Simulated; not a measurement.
The parent structure is Be2C (space group Fm-3m, No. 225; a = 4.3106 Å). Axes: x, y, z lie along the cube axes.

Structures relaxed with PBEsol, PAW, 420 eV (no spin-orbit coupling).

Base:

Simulated powder pattern, Cu Kα1, λ = 1.54056 Å (kinematic, ideal powder, no thermal factors, no anomalous dispersion; the 8 strongest lines at most, above 2 %, up to 2θ = 90°):

```csv
2θ (°),I/Imax (%),hkl
36.06,87,(111)
60.72,100,(220)
72.69,18,(311)
```

After one change:

Simulated powder pattern, Cu Kα1, λ = 1.54056 Å (kinematic, ideal powder, no thermal factors, no anomalous dispersion; the 8 strongest lines at most, above 2 %, up to 2θ = 90°):

```csv
2θ (°),I/Imax (%)
36.43,100
61.20,77
61.74,38
72.85,7.0
73.86,13
```

Question: Name the change that was made.
A. biaxial strain −3.00 %, plane normal [001], relaxed out of plane
B. biaxial strain −1.50 %, plane normal [001], relaxed out of plane
C. biaxial strain +2.50 %, plane normal [001], relaxed out of plane
D. biaxial strain −2.50 %, plane normal [001], relaxed out of plane

Answer: B, biaxial strain −1.50 %, plane normal [001], relaxed out of plane. Its volume per atom is 6.48 Å³ against 6.67 Å³, and its space group is I4/mmm (No. 139).

Whether these cells are dynamically stable was not tested.
